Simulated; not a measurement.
**hcp Sc (0 0 1) on litharge SnO (0 0 1) (film strained to the substrate, started from cuts of the bulks and a machine-learned relaxation; slabs O18Sn18 and Sc20, which can lie off the formulas)**

A periodic stack without vacuum, hcp Sc (0 0 1) on litharge SnO (0 0 1) (film strained to the substrate, started from cuts of the bulks and a machine-learned relaxation; slabs O18Sn18 and Sc20, which can lie off the formulas): substrate slab O18Sn18, film Sc20, surface cells [[-1, 2], [-1, -1]] and [[-2, 1], [-1, -2]], film strained by -4.9 and -1.1 %, outermost planes Sn/Sn and Sc/Sc as cut, which need not be the usual terminations and can put a slab off its formula.

The start was prepared with a machine-learned potential, and the result is one local minimum, with the in-plane cell held and forces under 0.04 eV/Å; the film can end far from its bulk form.

Level of theory: PBE (plane waves to 420 eV, PAW). Scalar-relativistic, without spin–orbit coupling; the runs are not spin-polarised. Its k-point mesh 3×5×1, Fermi–Dirac width 0.05 eV.

```
Property                                                                                    Value
--------------------------------------------------------------------------------  ---------------
interface area                                                                            44.9 Å²
period                                                                                    25.52 Å
heights between the nearest atoms of the two slabs at the two interfaces          2.61 and 2.62 Å
Sc–Sn contacts across the interfaces within 1.22 times the sum of covalent radii  17, mean 3.26 Å
```

```
CELL_PARAMETERS angstrom
      8.64900     0.00037     0.05205
     -1.72958     5.18890    -0.08408
      0.87470     1.79912    25.49901
ATOMIC_POSITIONS crystal
  O  0.31542 0.14109 0.09706
  O  0.65552 0.79251 0.09585
  O  0.98325 0.47278 0.09643
  O  0.31992 0.64328 0.09635
  O  0.64743 0.28857 0.09590
  O  0.98637 0.97428 0.09716
  Sn 0.15921 0.32377 0.05075
  Sn 0.49051 0.97751 0.05046
  Sn 0.82830 0.64505 0.05067
  Sn 0.47790 0.45319 0.14186
  Sn 0.80879 0.11722 0.14193
  Sn 0.14353 0.79878 0.14249
  O  0.28331 0.08861 0.29454
  O  0.61644 0.75481 0.29451
  O  0.95011 0.42159 0.29468
  O  0.28297 0.58832 0.29457
  O  0.61653 0.25501 0.29458
  O  0.94966 0.92141 0.29458
  Sn 0.12437 0.26783 0.24917
  Sn 0.45779 0.93446 0.24910
  Sn 0.79108 0.60087 0.24915
  Sn 0.44195 0.40901 0.33999
  Sn 0.77517 0.07539 0.34007
  Sn 0.10864 0.74239 0.33998
  O  0.24750 0.03624 0.49216
  O  0.58575 0.72100 0.49343
  O  0.91228 0.36252 0.49315
  O  0.24925 0.53725 0.49284
  O  0.57737 0.21719 0.49295
  O  0.91853 0.86523 0.49267
  Sn 0.08904 0.21007 0.44691
  Sn 0.42407 0.89369 0.44727
  Sn 0.75631 0.55481 0.44748
  Sn 0.40568 0.36554 0.53856
  Sn 0.74135 0.02861 0.53913
  Sn 0.07440 0.68479 0.53850
  Sc 0.63644 0.71395 0.64322
  Sc 0.83565 0.31473 0.64215
  Sc 0.23475 0.51469 0.64132
  Sc 0.43391 0.11198 0.64395
  Sc 0.03486 0.91472 0.64323
  Sc 0.41628 0.74097 0.74296
  Sc 0.61822 0.34327 0.74337
  Sc 0.01815 0.54372 0.74205
  Sc 0.21765 0.14474 0.74382
  Sc 0.81608 0.94284 0.74340
  Sc 0.59802 0.65844 0.84616
  Sc 0.80019 0.25937 0.84618
  Sc 0.19852 0.45855 0.84743
  Sc 0.40035 0.05794 0.84564
  Sc 0.99901 0.85735 0.84554
  Sc 0.38090 0.68726 0.94766
  Sc 0.58021 0.28796 0.94563
  Sc 0.98143 0.48709 0.94787
  Sc 0.18169 0.08679 0.94603
  Sc 0.78312 0.88953 0.94549
```
